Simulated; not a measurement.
Ti on the Si site (Ti_Si) in TiSi2 (Fddd) (start: the Si site; 48-site cell, 4×5×4 shifted sampling), charge 0. All values below come from PBE, PAW (plane waves to 420 eV).

- total energy of the defect cell = -62230.3529 eV
- total energy of the perfect cell = -60367.4025 eV
- μ(Si) in silicon, atoms added −1 = -635.8098 eV
- μ(Ti) in hcp Ti, atoms added +1 = -2499.6668 eV
- Δμ(Si), Ti-rich = -0.129 eV
- Δμ(Ti), Ti-rich = -1.418 eV

**Question.** Work out the formation energy.

**Answer.** E_f = E(defect) − E(perfect) − Σ n μ = -1862.950 − (-1865.146) = 2.20 eV.
